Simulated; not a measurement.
```yaml
crystal:
  lattice:
    - [3.11921, 0.00000, 0.00000]
    - [-1.55960, 2.70131, 0.00000]
    - [0.00000, 0.00000, 25.31178]
  atoms:
    - { symbol: Al, position: [0.00000, 0.00000, 0.99928] }
    - { symbol: N, position: [0.00000, 0.00000, 0.07448] }
    - { symbol: Al, position: [0.66667, 0.33333, 0.09881] }
    - { symbol: N, position: [0.66667, 0.33333, 0.17443] }
    - { symbol: Al, position: [0.33333, 0.66667, 0.19916] }
    - { symbol: N, position: [0.33333, 0.66667, 0.27476] }
    - { symbol: Al, position: [0.00000, 0.00000, 0.29947] }
    - { symbol: N, position: [0.00000, 0.00000, 0.37508] }
    - { symbol: Al, position: [0.66667, 0.33333, 0.39979] }
    - { symbol: N, position: [0.66667, 0.33333, 0.47540] }
    - { symbol: Al, position: [0.33333, 0.66667, 0.50011] }
    - { symbol: N, position: [0.33333, 0.66667, 0.57572] }
    - { symbol: Al, position: [0.00000, 0.00000, 0.60043] }
    - { symbol: N, position: [0.00000, 0.00000, 0.67603] }
    - { symbol: Al, position: [0.66667, 0.33333, 0.70074] }
    - { symbol: N, position: [0.66667, 0.33333, 0.77592] }
    - { symbol: Al, position: [0.00000, 0.00000, 0.80023] }
    - { symbol: N, position: [0.00000, 0.00000, 0.87543] }
    - { symbol: Al, position: [0.66667, 0.33333, 0.89976] }
    - { symbol: N, position: [0.66667, 0.33333, 0.97495] }
```

All values below come from PBE (plane waves to 420 eV, PAW). No spin–orbit coupling; PBE gaps are too small against experiment. Its k-point mesh 9×9×2, Fermi–Dirac width 0.01 eV.

**Question.** Which polytype is this, and how does it compare with the cubic form?

**Answer.** AlN 10H (hcccccchhh), stacking ACBACBACAC, hexagonality 40 %, space group P3m1 (a stacking that need not occur in nature); -7.8 meV/atom against 3C, layer spacing over a = 0.8115 (ideal 0.8165).
